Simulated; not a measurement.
Start of a relaxation of (ZnO)5/(CdO)3 wurtzite (10-10) superlattice on ZnO (CdO held in this type, which need not be the stable form):

```xyz
32
Lattice="3.2795 0.0000 0.0000 0.0000 5.2938 0.0000 0.0000 0.0000 24.3820" Properties=species:S:1:pos:R:3 pbc="T T T"
Zn     0.0000     0.0000     0.0000
O      0.0000     1.9905     0.0000
Zn     1.6397     2.6469     0.9467
O      1.6397     4.6374     0.9467
Zn     1.6397     0.0000     2.8401
O      1.6397     1.9905     2.8401
Zn     0.0000     2.6469     3.7868
O      0.0000     4.6374     3.7868
Zn     0.0000     0.0000     5.6802
O      0.0000     1.9905     5.6802
Zn     1.6397     2.6469     6.6269
O      1.6397     4.6374     6.6269
Zn     1.6397     0.0000     8.5204
O      1.6397     1.9905     8.5204
Zn     0.0000     2.6469     9.4671
O      0.0000     4.6374     9.4671
Zn     0.0000     0.0000    11.3605
O      0.0000     1.9905    11.3605
Zn     1.6397     2.6469    12.3072
O      1.6397     4.6374    12.3072
Cd     1.6397     0.0000    14.3852
O      1.6397     1.9905    14.3852
Cd     0.0000     2.6469    15.5164
O      0.0000     4.6374    15.5164
Cd     0.0000     0.0000    17.7790
O      0.0000     1.9905    17.7790
Cd     1.6397     2.6469    18.9102
O      1.6397     4.6374    18.9102
Cd     1.6397     0.0000    21.1728
O      1.6397     1.9905    21.1728
Cd     0.0000     2.6469    22.3040
O      0.0000     4.6374    22.3040
```

Computed with PBE (plane waves to 420 eV, PAW). No spin–orbit coupling. Its k-point mesh 9×6×2, Fermi–Dirac width 0.01 eV.

Held fixed: cell quantities a, b, angles; free forces relaxed under 0.02 eV/Å.

Problem. What does it relax into, and how much energy is released?

Solution. The energy falls by 2.537 eV, and the end has space group Pmn2_1, which the start had and the run cannot lower.

```xyz
32
Lattice="3.2795 0.0000 0.0000 0.0000 5.2938 0.0000 0.0000 0.0000 24.8531" Properties=species:S:1:pos:R:3 pbc="T T T"
Zn     0.0000    -0.0400     0.0756
O      0.0000     1.9680     0.1754
Zn     1.6397     2.6240     1.0984
O      1.6397     4.6240     1.0433
Zn     1.6397    -0.0310     2.9398
O      1.6397     1.9741     2.9826
Zn     0.0000     2.6183     3.9219
O      0.0000     4.6239     3.8925
Zn     0.0000    -0.0299     5.7865
O      0.0000     1.9759     5.8127
Zn     1.6397     2.6170     6.7584
O      1.6397     4.6228     6.7323
Zn     1.6397    -0.0286     8.6230
O      1.6397     1.9770     8.6525
Zn     0.0000     2.6159     9.6052
O      0.0000     4.6210     9.5624
Zn     0.0000    -0.0229    11.4466
O      0.0000     1.9771    11.5017
Zn     1.6397     2.6069    12.4693
O      1.6397     4.6149    12.3695
Cd     1.6397    -0.0829    14.4760
O      1.6397     2.1610    14.3909
Cd     0.0000     2.5456    15.8268
O      0.0000     4.8064    15.8808
Cd     0.0000    -0.0979    18.0113
O      0.0000     2.1656    17.9647
Cd     1.6397     2.5490    19.3867
O      1.6397     4.8125    19.4333
Cd     1.6397    -0.1013    21.5713
O      1.6397     2.1595    21.5173
Cd     0.0000     2.5640    22.9221
O      0.0000     4.8079    23.0072
```
